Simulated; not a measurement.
Symmetric slabs, relaxed from ideal cuts in 1x1 cells, of oxides: ionisation potential (eV, from the bulk valence edge, lined up by the potential in the slab's middle) by functional, in the program (plane waves, PAW). All structures are PBE's; the other columns are single points with references at the same level. No spin-orbit coupling, Hubbard U or dispersion. A star marks a polymorph or high-symmetry phase that is not the 0 K ground state. The rows are all faces of one oxide, monoclinic HfO2, without slabs that broke up, higher cuts of a face and adsorbates that left their site.

| system | PBE (eV) | r2SCAN (eV) |
|---|---|---|
| monoclinic HfO2 (101) (cut with Hf + 2 O on top), ideal cut with outer spacing 0.23 Å | 6.10 | 6.38 |
| monoclinic HfO2 (110) (cut with 3 O on top), ideal cut with outer spacing 0.05 Å | 5.99 | 6.28 |
| monoclinic HfO2 (100) (cut with 2 O on top), ideal cut with outer spacing 1.06 Å | 7.53 | 7.90 |
| monoclinic HfO2 (111) (cut with 2 O on top), ideal cut with outer spacing 0.23 Å | 6.95 | 7.29 |
| monoclinic HfO2 (010) (cut with Hf on top), ideal cut with outer spacing 0.67 Å | 3.55 | 3.67 |
| monoclinic HfO2 (10-1) (cut with O on top), ideal cut with outer spacing 0.61 Å | 6.67 | 6.98 |
| monoclinic HfO2 (11-1) (cut with O on top), ideal cut with outer spacing 0.38 Å | 6.88 | ? |
| monoclinic HfO2 (001) (cut with Hf on top), ideal cut with outer spacing 0.30 Å | 4.65 | 4.81 |

**Question.** Fit a straight line y = a·x + b by least squares to the 7 complete rows (x: PBE (eV); y: r2SCAN (eV)).

**Answer.** the means are x̄ = 5.9200 and ȳ = 6.1871; Σ(x − x̄)² = 11.483 and Σ(x − x̄)(y − ȳ) = 12.244, so a = 1.066 and b = ȳ − a·x̄ = -0.125. The largest residual is 0.023.

**Question.** What does the line predict for the withheld row, monoclinic HfO2 (11-1) (cut with O on top), ideal cut with outer spacing 0.38 Å, and what did the calculation give?

**Answer.** the line gives 7.21; the calculation gave 7.22, a miss of 0.01, of the size of the fitted rows' scatter and rounding.

The program is a code for electronic structure.
